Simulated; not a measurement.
Start of a relaxation of TaSe2 on TiS2 (TiS2 octahedral (1T); TaSe2 trigonal-prismatic (1H); layers strained to one cell):

```yaml
crystal:
  lattice:
    - [3.37198, 0.00000, 0.00000]
    - [-1.68599, 2.92022, 0.00000]
    - [0.00000, 0.00000, 27.32000]
  atoms:
    - { symbol: S, position: [0.66667, 0.33333, 0.32943] }
    - { symbol: Ti, position: [0.00000, 0.00000, 0.38177] }
    - { symbol: S, position: [0.33333, 0.66667, 0.43411] }
    - { symbol: Se, position: [0.66667, 0.33333, 0.54758] }
    - { symbol: Ta, position: [0.00000, 0.00000, 0.60908] }
    - { symbol: Se, position: [0.66667, 0.33333, 0.67057] }
```

Computed with PBE (plane waves to 420 eV, PAW). No spin–orbit coupling; the runs are not spin-polarised. Its k-point mesh 15×15×1, Fermi–Dirac width 0.05 eV. A dipole correction is on.

Without a dispersion term the force test is met over a range of spacings. Held fixed: the whole cell; free forces relaxed under 0.012 eV/Å.

What does it relax into, and how much energy is released?

The energy falls by 0.026 eV, and the end has space group P3m1, which the start had and the run cannot lower; the largest move of an atom within the cell is 0.270 Å (Se6).

```yaml
crystal:
  lattice:
    - [3.37198, 0.00000, 0.00000]
    - [-1.68599, 2.92022, 0.00000]
    - [0.00000, 0.00000, 27.32000]
  atoms:
    - { symbol: S, position: [0.66667, 0.33333, 0.32040] }
    - { symbol: Ti, position: [0.00000, 0.00000, 0.37294] }
    - { symbol: S, position: [0.33333, 0.66667, 0.42564] }
    - { symbol: Se, position: [0.66667, 0.33333, 0.55533] }
    - { symbol: Ta, position: [0.00000, 0.00000, 0.61777] }
    - { symbol: Se, position: [0.66667, 0.33333, 0.68047] }
```
